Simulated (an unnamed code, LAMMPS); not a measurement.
**Si well of 8 atomic layers along [001] in random Si0.7Ge0.3, interfaces graded over 4 layers**

Cell 16.67 × 16.67 × 44.19 Å, Si441Ge135, 576 atoms. Prepared with Tersoff's 1989 multicomponent potential (SiCGe.tersoff) in LAMMPS: minimisation of the atoms in this fixed cell, which is stretched for the potential (pressure -2.9 GPa).

The atoms were relaxed on in the same fixed cell with the unnamed code with PBE, support functions at accuracy medium on the grid of 370 eV. Basis: localised support functions (accuracy medium) on a full density matrix. k-points: zone centre alone; occupations: Fermi-Dirac, 0.010 eV; spin polarisation not allowed. Spin-orbit coupling is left out.

Task: What does DFT change in the classical atomic positions at this fixed cell?

Result: The energy falls by 0.3 meV an atom over 3 steps; atoms move by 0.012 Å root mean square, 0.03 Å at most.
```
quantity                   classical minimum  after DFT steps
-------------------------  -----------------  ---------------
4-fold atoms (%)                       100.0            100.0
spread of bond angles (°)                0.9              1.1
```
